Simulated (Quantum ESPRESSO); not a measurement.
# Quantum ESPRESSO run on ZrSi (Cmcm, 4 atoms in the cell): self-consistent single point

Method: LDA (PZ), GBRV 1.5 ultrasoft (LDA) pseudopotentials (plane waves; Quantum ESPRESSO 7.5).

The input file:

```fortran
&control
   calculation = 'scf'
   prefix = 'zrsi'
   outdir = './work'
   pseudo_dir = './'
   tprnfor = .true.
   tstress = .true.
/
&system
   ibrav = 9
   A = 3.7143160000
   B = 9.7860960000
   C = 3.6985260000
   nat = 4
   ntyp = 2
   ecutwfc = 40
   ecutrho = 320
   occupations = 'smearing'
   smearing = 'cold'
   degauss = 0.0036749
/
&electrons
   conv_thr = 1.0d-10
/
ATOMIC_SPECIES
Zr    91.2240  zr_lda_v1.uspp.F.UPF
Si    28.0850  si_lda_v1.uspp.F.UPF
ATOMIC_POSITIONS crystal
Zr   -0.3544000000    0.6456000000   -0.2500000000
Zr   -0.6456000000    0.3544000000   -0.7500000000
Si   -0.0776000000    0.9224000000   -0.2500000000
Si   -0.9224000000    0.0776000000   -0.7500000000
K_POINTS automatic
7 7 6  0 0 0
```

Output, abridged:

```
     G-vector sticks info
     --------------------
     sticks:   dense  smooth     PW     G-vecs:    dense   smooth      PW
     Sum        1647     823    273                43821    15483    2825

     bravais-lattice index     =            9
     lattice parameter (alat)  =       7.0190  a.u.
     unit-cell volume          =     453.6110 (a.u.)^3
     number of atoms/cell      =            4
     number of atomic types    =            2
     number of electrons       =        32.00
     number of Kohn-Sham states=           20
     kinetic-energy cutoff     =      40.0000  Ry
     charge density cutoff     =     320.0000  Ry
     scf convergence threshold =      1.0E-10
     mixing beta               =       0.7000
     number of iterations used =            8  plain     mixing
     Exchange-correlation= SLA  PZ   NOGX NOGC
                           (   1   1   0   0   0   0   0)

     crystal axes: (cart. coord. in units of alat)
               a(1) = (   0.500000   1.317348   0.000000 )
               a(2) = (  -0.500000   1.317348   0.000000 )
               a(3) = (   0.000000   0.000000   0.995749 )

     reciprocal axes: (cart. coord. in units 2 pi/alat)
               b(1) = (  1.000000  0.379550 -0.000000 )
               b(2) = ( -1.000000  0.379550  0.000000 )
               b(3) = (  0.000000 -0.000000  1.004269 )

     ./zr_lda_v1.uspp.F.UPF
     Pseudo is Ultrasoft + core correction, Zval = 12.0
     Using radial grid of  887 points,  6 beta functions with:
     Q(r) pseudized with  6 coefficients,  rinner =    1.200   1.200   1.200
                                                       1.200   1.200

     ./si_lda_v1.uspp.F.UPF
     Pseudo is Ultrasoft + core correction, Zval =  4.0
     Using radial grid of  899 points,  6 beta functions with:
     Q(r) pseudized with  8 coefficients,  rinner =    0.900   0.900   0.900
                                                       0.900   0.900

     atomic species   valence    mass     pseudopotential
     Zr               12.00    91.22400     Zr( 1.00)
     Si                4.00    28.08500     Si( 1.00)

      8 Sym. Ops., with inversion, found ( 4 have fractional translation)

   Cartesian axes

     site n.     atom                  positions (alat units)
         1        Zr     tau(   1) = (  -0.5000000   0.3836118  -0.2489372  )
         2        Zr     tau(   2) = (  -0.5000000  -0.3836118  -0.7468117  )
         3        Si     tau(   3) = (  -0.5000000   1.1128959  -0.2489372  )
         4        Si     tau(   4) = (  -0.5000000  -1.1128959  -0.7468117  )

     number of k points=    64  Marzari-Vanderbilt smearing, width (Ry)=  0.0037
                       cart. coord. in units 2pi/alat
        k(    1) = (   0.0000000   0.0000000   0.0000000), wk =   0.0068027
        k(    2) = (   0.0000000   0.0000000   0.1673782), wk =   0.0136054
        k(    3) = (   0.0000000   0.0000000   0.3347564), wk =   0.0136054
   [... 61 lines left out ...]

     Dense  grid:    43821 G-vectors     FFT dimensions: (  60,  60,  40)

     Smooth grid:    15483 G-vectors     FFT dimensions: (  40,  40,  30)

     Initial potential from superposition of free atoms

     starting charge      31.9952, renormalised to      32.0000

     negative rho (up, down):  1.182E-01 0.000E+00

     Self-consistent Calculation

     iteration #  1     ecut=    40.00 Ry     beta= 0.70
     Davidson diagonalization with overlap
     ethr =  1.00E-02,  avg # of iterations =  2.1

     Threshold (ethr) on eigenvalues was too large:
     Diagonalizing with lowered threshold

     Davidson diagonalization with overlap
     ethr =  1.55E-04,  avg # of iterations =  4.1

     negative rho (up, down):  1.194E-01 0.000E+00

     total energy              =    -218.13551564 Ry
     estimated scf accuracy    <       0.06119625 Ry

     iteration #  2     ecut=    40.00 Ry     beta= 0.70
     Davidson diagonalization with overlap
     ethr =  1.91E-04,  avg # of iterations =  2.9

     negative rho (up, down):  1.201E-01 0.000E+00

     total energy              =    -218.14700532 Ry
     estimated scf accuracy    <       0.03201344 Ry

     iteration #  3     ecut=    40.00 Ry     beta= 0.70
     Davidson diagonalization with overlap
     ethr =  1.00E-04,  avg # of iterations =  2.4

     negative rho (up, down):  1.203E-01 0.000E+00

     total energy              =    -218.15445737 Ry
     estimated scf accuracy    <       0.00256975 Ry

   [... 5 blocks of this kind left out ...]

     iteration #  9     ecut=    40.00 Ry     beta= 0.70
     Davidson diagonalization with overlap
     ethr =  1.09E-11,  avg # of iterations =  3.2

     negative rho (up, down):  1.204E-01 0.000E+00

     total energy              =    -218.15515657 Ry
     estimated scf accuracy    <          2.6E-10 Ry

     iteration # 10     ecut=    40.00 Ry     beta= 0.70
     Davidson diagonalization with overlap
     ethr =  8.02E-13,  avg # of iterations =  3.5

     negative rho (up, down):  1.204E-01 0.000E+00

     End of self-consistent calculation

          k = 0.0000 0.0000 0.0000 (  1887 PWs)   bands (ev):

   -34.2920 -34.2015 -12.6639 -12.4740 -12.4507 -12.3118 -12.2128 -12.1938
     2.5717   7.1836  10.7978  11.4412  11.5641  11.6500  13.3570  14.6693
    14.7181  15.3409  15.7095  16.3189

          k = 0.0000 0.0000 0.1674 (  1912 PWs)   bands (ev):

   -34.2837 -34.2053 -12.6314 -12.5032 -12.4370 -12.3167 -12.2725 -12.2174
     2.8987   7.2907   9.9341  11.0405  11.5026  12.6044  12.8915  13.4217
    14.6190  15.6016  16.1765  16.4798

   [... 62 blocks of this kind left out ...]

     the Fermi energy is    14.1696 ev

!    total energy              =    -218.15515657 Ry
     estimated scf accuracy    <          1.1E-12 Ry
     smearing contrib. (-TS)   =      -0.00002403 Ry
     internal energy E=F+TS    =    -218.15513254 Ry

     The total energy is F=E-TS. E is the sum of the following terms:
     one-electron contribution =     -29.26093649 Ry
     hartree contribution      =      29.95552856 Ry
     xc contribution           =     -44.51010166 Ry
     ewald contribution        =    -174.33962295 Ry

     convergence has been achieved in  10 iterations

     negative rho (up, down):  1.204E-01 0.000E+00

     Forces acting on atoms (cartesian axes, Ry/au):

     atom    1 type  1   force =     0.00000000   -0.00088173    0.00000000
     atom    2 type  1   force =     0.00000000    0.00088173    0.00000000
     atom    3 type  2   force =     0.00000000   -0.00612703    0.00000000
     atom    4 type  2   force =     0.00000000    0.00612703   -0.00000000

     Total force =     0.008754     Total SCF correction =     0.000000

     negative rho (up, down):  1.204E-01 0.000E+00
          total   stress  (Ry/bohr**3)                   (kbar)     P=        9.72
   0.00003382   0.00000000   0.00000000            4.98        0.00        0.00
   0.00000000   0.00008024   0.00000000            0.00       11.80        0.00
   0.00000000   0.00000000   0.00008408            0.00        0.00       12.37

   JOB DONE.
```

The run converged in 10 iterations.

The starting cell comes from a database of published, mostly measured structures (it also holds non-ambient and calculated ones), without a prior relaxation at this level. Its lattice was rescaled by a random factor within 2.5 % of one.

Cost on one core of a shared machine: roughly 80 s.
